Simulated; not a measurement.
For GaSe (R3m, No. 160; start mp-11342; the layered γ polytype), PBEsol (plane waves, PAW) gives:

```
Quantity               Result
-------------------  --------
lattice constant a    3.747 Å
lattice parameter c  24.519 Å
```

Task: What does PBE-D4 (plane waves, PAW) give for the same quantities?

Result: 
- lattice constant a: 3.762 Å (increases by 0.4 %)
- lattice parameter c: 23.566 Å (falls by 3.9 %)

Changes are worked out from the printed values.

Unless a cell is named, each level is at its own relaxed cell (PBEsol 24.85, PBE-D4 24.07 Å³/atom).

Caveats: the relaxation could not lower the start's symmetry, so the cell can be a saddle point above a distorted one (PBEsol, PBE-D4). The program's density-functional and Hartree–Fock values are scalar-relativistic unless marked +SOC, with PAW data made under PBE.

A start named mp-… is a Materials Project structure.
